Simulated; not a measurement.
Start of a relaxation of NiGe (0 1 0) on Si0.75Ge0.25, ordered (0 0 1), half a monolayer of S at both interfaces (film strained to the substrate, started from cuts of the bulks and a machine-learned relaxation; slabs Ge5Si17 and Ni12Ge12S2, which can lie off the formulas), prepared with a machine-learned potential:

```yaml
crystal:
  lattice:
    - [5.53257, 0.00000, -0.06528]
    - [0.00000, 5.53278, -0.10333]
    - [-1.74270, -2.40908, 28.39329]
  atoms:
    - { symbol: Ge, position: [0.04076, 0.01150, 0.17378] }
    - { symbol: Si, position: [0.54195, 0.51274, 0.17151] }
    - { symbol: Si, position: [0.65470, 0.27300, 0.02817] }
    - { symbol: Si, position: [0.32814, 0.56944, 0.03372] }
    - { symbol: Ge, position: [0.50175, 0.95117, 0.07029] }
    - { symbol: Si, position: [0.00080, 0.44632, 0.07541] }
    - { symbol: Si, position: [0.27011, 0.23099, 0.12410] }
    - { symbol: Si, position: [0.78101, 0.73270, 0.12294] }
    - { symbol: Ge, position: [0.12179, 0.12114, 0.36858] }
    - { symbol: Si, position: [0.62111, 0.62268, 0.36933] }
    - { symbol: Si, position: [0.81060, 0.30256, 0.22146] }
    - { symbol: Si, position: [0.31592, 0.78251, 0.22154] }
    - { symbol: Ge, position: [0.58113, 0.07052, 0.27069] }
    - { symbol: Si, position: [0.08181, 0.57007, 0.27085] }
    - { symbol: Si, position: [0.35261, 0.35497, 0.32003] }
    - { symbol: Si, position: [0.85024, 0.84169, 0.31989] }
    - { symbol: Si, position: [0.89043, 0.40192, 0.41771] }
    - { symbol: Si, position: [0.38096, 0.88548, 0.41846] }
    - { symbol: Ge, position: [0.64940, 0.17676, 0.46475] }
    - { symbol: Si, position: [0.15287, 0.66700, 0.46804] }
    - { symbol: Si, position: [0.44282, 0.46920, 0.51749] }
    - { symbol: Si, position: [0.88604, 0.91822, 0.51322] }
    - { symbol: Ni, position: [0.11608, 0.11615, 0.65995] }
    - { symbol: Ni, position: [0.10697, 0.45514, 0.59418] }
    - { symbol: Ni, position: [0.62623, 0.57608, 0.58917] }
    - { symbol: Ni, position: [0.61839, 0.98715, 0.65884] }
    - { symbol: Ge, position: [0.93187, 0.70094, 0.65495] }
    - { symbol: Ge, position: [0.30152, 0.84683, 0.60125] }
    - { symbol: Ge, position: [0.78405, 0.16026, 0.59591] }
    - { symbol: Ge, position: [0.43773, 0.39848, 0.65535] }
    - { symbol: Ni, position: [0.17092, 0.18509, 0.78500] }
    - { symbol: Ni, position: [0.16721, 0.52092, 0.71934] }
    - { symbol: Ni, position: [0.66427, 0.64644, 0.71982] }
    - { symbol: Ni, position: [0.66847, 0.05613, 0.78453] }
    - { symbol: Ge, position: [0.98614, 0.77221, 0.78166] }
    - { symbol: Ge, position: [0.34540, 0.93107, 0.72249] }
    - { symbol: Ge, position: [0.84808, 0.24222, 0.72246] }
    - { symbol: Ge, position: [0.48704, 0.46895, 0.78353] }
    - { symbol: Ni, position: [0.22554, 0.25546, 0.91097] }
    - { symbol: Ni, position: [0.21462, 0.59360, 0.84543] }
    - { symbol: Ni, position: [0.72507, 0.71909, 0.84629] }
    - { symbol: Ni, position: [0.70094, 0.11637, 0.90728] }
    - { symbol: Ge, position: [0.04191, 0.86775, 0.90861] }
    - { symbol: Ge, position: [0.39448, 0.99799, 0.84866] }
    - { symbol: Ge, position: [0.90252, 0.30542, 0.84829] }
    - { symbol: Ge, position: [0.55469, 0.53176, 0.90661] }
    - { symbol: S, position: [0.20862, 0.17039, 0.53926] }
    - { symbol: S, position: [0.14330, 0.55416, 0.96419] }
```

Computed with PBE (plane waves to 420 eV, PAW). Scalar-relativistic, without spin–orbit coupling; the runs are not spin-polarised. Its k-point mesh 5×5×1, Fermi–Dirac width 0.05 eV.

Held fixed: cell quantities a, b, gamma; free forces relaxed under 0.04 eV/Å.

### Question
What does it relax into, and how much energy is released?

### Answer
The energy falls by 1.101 eV, and the end has space group P1.

```yaml
crystal:
  lattice:
    - [5.53277, 0.00048, -0.04530]
    - [-0.00056, 5.53144, -0.15985]
    - [-1.64587, -2.70691, 27.93419]
  atoms:
    - { symbol: Ge, position: [0.06662, 0.97793, 0.16884] }
    - { symbol: Si, position: [0.55686, 0.48295, 0.16314] }
    - { symbol: Si, position: [0.67647, 0.22975, 0.00987] }
    - { symbol: Si, position: [0.36289, 0.54445, 0.03317] }
    - { symbol: Ge, position: [0.54163, 0.93650, 0.06503] }
    - { symbol: Si, position: [0.01119, 0.40516, 0.06646] }
    - { symbol: Si, position: [0.28289, 0.19329, 0.11618] }
    - { symbol: Si, position: [0.80501, 0.70621, 0.11602] }
    - { symbol: Ge, position: [0.13235, 0.10257, 0.36416] }
    - { symbol: Si, position: [0.62793, 0.60868, 0.36503] }
    - { symbol: Si, position: [0.82536, 0.27228, 0.21441] }
    - { symbol: Si, position: [0.33320, 0.75155, 0.21658] }
    - { symbol: Ge, position: [0.59781, 0.04590, 0.26481] }
    - { symbol: Si, position: [0.09365, 0.54166, 0.26557] }
    - { symbol: Si, position: [0.36356, 0.32943, 0.31496] }
    - { symbol: Si, position: [0.86125, 0.82086, 0.31486] }
    - { symbol: Si, position: [0.90272, 0.39356, 0.41286] }
    - { symbol: Si, position: [0.39010, 0.88080, 0.41563] }
    - { symbol: Ge, position: [0.66275, 0.17634, 0.46136] }
    - { symbol: Si, position: [0.15907, 0.66301, 0.46618] }
    - { symbol: Si, position: [0.45974, 0.47424, 0.51537] }
    - { symbol: Si, position: [0.90973, 0.94703, 0.51362] }
    - { symbol: Ni, position: [0.10450, 0.11864, 0.66287] }
    - { symbol: Ni, position: [0.10021, 0.45241, 0.60198] }
    - { symbol: Ni, position: [0.61045, 0.57141, 0.59438] }
    - { symbol: Ni, position: [0.60620, 0.98869, 0.66006] }
    - { symbol: Ge, position: [0.91943, 0.70494, 0.66101] }
    - { symbol: Ge, position: [0.28679, 0.84843, 0.60110] }
    - { symbol: Ge, position: [0.78041, 0.15408, 0.59585] }
    - { symbol: Ge, position: [0.42927, 0.40036, 0.66082] }
    - { symbol: Ni, position: [0.15180, 0.19800, 0.78930] }
    - { symbol: Ni, position: [0.14737, 0.53087, 0.72580] }
    - { symbol: Ni, position: [0.64510, 0.65863, 0.72516] }
    - { symbol: Ni, position: [0.64759, 0.07165, 0.78838] }
    - { symbol: Ge, position: [0.96689, 0.79358, 0.78757] }
    - { symbol: Ge, position: [0.32548, 0.93999, 0.72532] }
    - { symbol: Ge, position: [0.82415, 0.24941, 0.72486] }
    - { symbol: Ge, position: [0.47401, 0.48156, 0.78925] }
    - { symbol: Ni, position: [0.19334, 0.28813, 0.91034] }
    - { symbol: Ni, position: [0.18634, 0.61774, 0.84933] }
    - { symbol: Ni, position: [0.69353, 0.74333, 0.85391] }
    - { symbol: Ni, position: [0.68868, 0.16544, 0.92519] }
    - { symbol: Ge, position: [0.01532, 0.90791, 0.91194] }
    - { symbol: Ge, position: [0.38388, 0.02759, 0.85441] }
    - { symbol: Ge, position: [0.86845, 0.32756, 0.85212] }
    - { symbol: Ge, position: [0.53796, 0.55374, 0.91509] }
    - { symbol: S, position: [0.22605, 0.18901, 0.54278] }
    - { symbol: S, position: [0.19303, 0.62141, 0.96308] }
```
